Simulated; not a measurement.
A structure of (GaN)2/(MgO)6 wurtzite (11-20) superlattice on GaN (MgO held in this type, which need not be the stable form) off equilibrium:

```xyz
32
Lattice="5.5739 0.0000 0.0000 0.0000 5.2437 0.0000 0.0000 0.0000 13.1554" Properties=species:S:1:pos:R:3 pbc="T T T"
Ga     0.0000     0.0000     0.0000
N      0.0000     1.9716     0.0000
Ga     3.7159     2.6219     0.0000
N      3.7159     4.5935     0.0000
Ga     2.7870     0.0000     1.6091
N      2.7870     1.9716     1.6091
Ga     0.9290     2.6219     1.6091
N      0.9290     4.5935     1.6091
Mg     0.0000     0.0000     3.2417
O      0.0000     1.9716     3.2417
Mg     3.7159     2.6219     3.2417
O      3.7159     4.5935     3.2417
Mg     2.7870     0.0000     4.8979
O      2.7870     1.9716     4.8979
Mg     0.9290     2.6219     4.8979
O      0.9290     4.5935     4.8979
Mg     0.0000     0.0000     6.5541
O      0.0000     1.9716     6.5541
Mg     3.7159     2.6219     6.5541
O      3.7159     4.5935     6.5541
Mg     2.7870     0.0000     8.2103
O      2.7870     1.9716     8.2103
Mg     0.9290     2.6219     8.2103
O      0.9290     4.5935     8.2103
Mg     0.0000     0.0000     9.8666
O      0.0000     1.9716     9.8666
Mg     3.7159     2.6219     9.8666
O      3.7159     4.5935     9.8666
Mg     2.7870     0.0000    11.5228
O      2.7870     1.9716    11.5228
Mg     0.9290     2.6219    11.5228
O      0.9290     4.5935    11.5228
```

These are PBE (plane waves to 420 eV, PAW) values and carry that method's errors. No spin–orbit coupling. Its k-point mesh 4×5×2, Fermi–Dirac width 0.01 eV.

### Question
What forces act on the atoms (eV/Å, in the order given), and what is the pressure?

### Answer
| atom | Fx | Fy | Fz |
|---|---|---|---|
| Ga1 | -0.287 | 0.074 | 0.594 |
| N2 | -0.603 | -0.488 | 0.501 |
| Ga3 | 0.287 | 0.074 | 0.594 |
| N4 | 0.603 | -0.488 | 0.501 |
| Ga5 | -0.287 | 0.074 | -0.594 |
| N6 | -0.603 | -0.488 | -0.501 |
| Ga7 | 0.287 | 0.074 | -0.594 |
| N8 | 0.603 | -0.488 | -0.501 |
| Mg9 | 0.116 | -0.104 | 0.251 |
| O10 | 0.398 | 0.452 | 0.116 |
| Mg11 | -0.116 | -0.104 | 0.251 |
| O12 | -0.398 | 0.452 | 0.116 |
| Mg13 | 0.041 | -0.175 | 0.042 |
| O14 | 0.278 | 0.256 | 0.161 |
| Mg15 | -0.041 | -0.175 | 0.042 |
| O16 | -0.278 | 0.256 | 0.161 |
| Mg17 | 0.219 | -0.269 | 0.008 |
| O18 | 0.199 | 0.253 | -0.046 |
| Mg19 | -0.219 | -0.269 | 0.008 |
| O20 | -0.199 | 0.253 | -0.046 |
| Mg21 | 0.219 | -0.269 | -0.008 |
| O22 | 0.199 | 0.253 | 0.046 |
| Mg23 | -0.219 | -0.269 | -0.008 |
| O24 | -0.199 | 0.253 | 0.046 |
| Mg25 | 0.041 | -0.175 | -0.042 |
| O26 | 0.278 | 0.256 | -0.161 |
| Mg27 | -0.041 | -0.175 | -0.042 |
| O28 | -0.278 | 0.256 | -0.161 |
| Mg29 | 0.116 | -0.104 | -0.251 |
| O30 | 0.398 | 0.452 | -0.116 |
| Mg31 | -0.116 | -0.104 | -0.251 |
| O32 | -0.398 | 0.452 | -0.116 |

Pressure: 1.43 GPa.
